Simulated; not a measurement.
Consider this model of amorphous Si$_{24}$O$_{51}$Y$_{2}$.

```xyz
77
Lattice="10.3018 0.1597 -0.1635 0.1597 10.8793 0.0876 -0.1635 0.0876 10.7131" Properties=species:S:1:pos:R:3 pbc="T T T"
Si     6.0090     5.8492     9.5744
Si     5.1521     8.7260    10.1353
Si     9.0437     7.7716     1.8518
Si     7.3943     9.3416     4.9910
Si     5.5572    10.0253     7.4636
Si     3.0547     8.4461     7.9646
Si     2.0413    10.2136     4.6159
Si     1.4501    10.7986     7.3816
Si     2.5402     2.3549     8.3963
Si     1.8422     7.1095     5.6398
Si     9.3130     6.7622     4.7189
Si     4.7149     2.1888     6.6136
Si     6.0384     3.6385     4.3640
Si     0.8195     8.8750     0.5420
Si     7.7607     3.6946     9.3431
Si     0.9600     2.9321     2.0298
Si     9.5525     0.6432     5.1088
Si     5.9891     8.5850     2.3885
Si     6.3591     4.6039     7.0923
Si     3.8644     3.8385     2.1334
Si     4.9612     3.1617    10.2285
Si     0.3700     4.0185     9.9105
Si     0.0172     6.8246    10.5202
Si     9.0265     3.6169     4.1086
O      7.4663     3.3645     3.6176
O      2.5542     2.9228     2.6289
O      3.7979     2.2618     9.4684
O      6.3157     4.8103     5.4907
O      5.1600     0.7499     7.2097
O      6.3606     9.5187     3.7139
O      1.5162     3.5148     8.8749
O      4.2197     9.1839     7.0965
O      7.7411     3.9489     7.7082
O      5.2913     3.4404     7.4865
O      1.7271     0.9561     8.4740
O      8.3898    10.6362     4.8770
O     10.1319     3.6317     2.9072
O      5.3523     2.3327     5.1139
O      5.9204     7.2927    10.2651
O      1.4356     7.2683     0.8588
O      4.8286     4.7768     9.9915
O      4.8676     7.5418     2.7885
O      6.5330     2.7054     9.9177
O      9.2948     3.2794     9.6677
O     10.2223     8.5089     9.7134
O      0.5364    10.8160     4.3054
O      8.0827     7.8279     5.0285
O      2.4113    10.9212     6.0555
O      7.4163     5.1480    10.0205
O      2.0166     8.5653     4.7996
O     10.0520     0.3358     6.6539
O      3.0533    10.5527     3.4211
O      7.4633     8.0073     1.9789
O      0.2256     6.9337     5.9170
O      1.6874     9.3324     8.0275
O      9.3433     2.2791     5.0223
O      0.1808     5.6007     9.4926
O      9.7466     7.1111     3.1751
O      9.2344     6.6605     0.6574
O      4.6292     2.7562     1.0797
O      3.1097     2.4816     6.8649
O      3.6697     8.3096     9.4981
O      2.4069     6.0397     4.5939
O      1.9980     9.9119     0.5506
O      3.3652     5.2155     1.5529
O      5.3838     9.3278     0.9406
O      9.8973     9.1529     1.4954
O      6.7024     9.5016     6.4585
O      0.8477     1.4324     1.5018
O      0.9738     3.9728     0.7566
O      9.0496     5.1218     4.8042
O      4.9419     4.1297     3.3063
O      5.9951     5.9682     7.9223
O      2.6208     7.1206     7.1079
O      5.8827     9.7291     9.0575
Y      2.7909     0.6216     1.4865
Y      2.8810     6.9026     2.6989
```

Calculation: PBE, scalar-relativistic without spin-orbit coupling (plane waves to 420 eV, PAW).

Preparation: random packing, a CHGNet melt and quench, and a DFT relaxation. O atoms were pushed apart under 1.9 Å during the dynamics, to hinder bonds among them. The hot cell started wider than the set density and was brought back towards it in steps. It is the lowest in DFT energy of 2 quenches. It is a model cell: composition and starting density were chosen by hand, and all elements were melted together. No dispersion term was used. Its density started from a set value of 2.38 and ended at 2.31 g/cm³. The simulated quench (nominally 400 K/ps over its main leg) is rapid and tends to freeze in more defects than a deposited or slowly cooled glass has. Values belong to this one cell and scatter from quench to quench. Volume and shape were free in the relaxation.

Bonds are counted up to Si-Si 2.60 Å, Si-O 1.92 Å, Si-Y 3.09 Å, O-O 1.58 Å, O-Y 2.82 Å, Y-Y 3.74 Å. Two cations that share two anions don't count as bonded, nor two that share one unless they lie closer than Si-Si 2.38 Å, Si-Y 3.01 Å, Y-Y 3.64 Å.

### Question
Give the coordination numbers, mean bond lengths and angles.

### Answer

| Quantity | Value |
|---|---|
| Mean coordination of Si by anions | 4.00 (24 with 4) |
| Mean coordination of O | 2.06 (48 with 2, 3 with 3) |
| Mean coordination of Y by anions | 4.50 (1 with 4, 1 with 5) |
| Mean Si-O bond | 1.643 Å (spread 0.029 Å, 96 counted) |
| Mean O-Y bond | 2.265 Å (spread 0.252 Å, 9 counted) |
| Bond angle at Si | mean 109.4°, spread 5.9° |
| Bond angle at O | mean 130.2°, spread 18.3° |
| Bond angle at Y | mean 102.8°, spread 26.5° |

### Question
Which atoms depart from the most common coordination of their element?

### Answer
O26 has 3 (Si20 1.67 Å, Si16 1.70 Å, Y76 2.58 Å); O40 has 3 (Si23 1.72 Å, Si14 1.75 Å, Y77 2.37 Å); O50 has 3 (Si7 1.66 Å, Si10 1.69 Å, Y77 2.82 Å). The two Y atoms differ, so Y has no most common coordination: Y76 has 4 (a further one, O60, lies just outside the counting limit, so the difference hangs on that limit), and Y77 has 5 (O42 2.09 Å, O65 2.10 Å, O63 2.14 Å, O40 2.37 Å, O50 2.82 Å, just inside the counting limit).

### Question
List the pairs of like atoms that count as bonded by the rules above.

### Answer
There are none by these rules.
